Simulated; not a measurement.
# A computed series for TiO2: response to strain

Take TiO$_{2}$ in the anatase structure (space group I4_1/amd, No. 141) as the base.

TiO2 has the tetragonal space group I4₁/amd, origin choice 1 (No. 141), the anatase structure, Pearson symbol tI12. Conventional cell: a = b = 3.799 Å, c = 9.701 Å, α = β = γ = 90.00°. Ti on 4a is coordinated by 6 O at 1.946–2.003 Å. O on 8e is coordinated by 3 Ti at 1.946–2.003 Å. (Neighbours: up to the widest gap in distance over summed covalent radii, below 1.35, at either atom; cation-cation and far metal-metal contacts left out.)
(The calculation used a cell of 6 atoms; values per cell refer to that cell.)

Strains are applied to the cell and any free atomic positions relax.

Computed with PBE, without spin-orbit coupling.

Candidates:
(a) isotropic strain +3.00 %
(b) isotropic strain +0.60 %
(c) isotropic strain +2.40 %
(d) isotropic strain +1.20 %

Notes on the quantities. energy relative to the base: free energy F.

**Question.** Order them by energy relative to the base, highest first.

**Answer.** (a) isotropic strain +3.00 % (+50 meV/atom), (c) isotropic strain +2.40 % (+33 meV/atom), (d) isotropic strain +1.20 % (+8.5 meV/atom), (b) isotropic strain +0.60 % (+2.2 meV/atom)

Stability against distortions was not tested. The final runs are not spin-polarised.
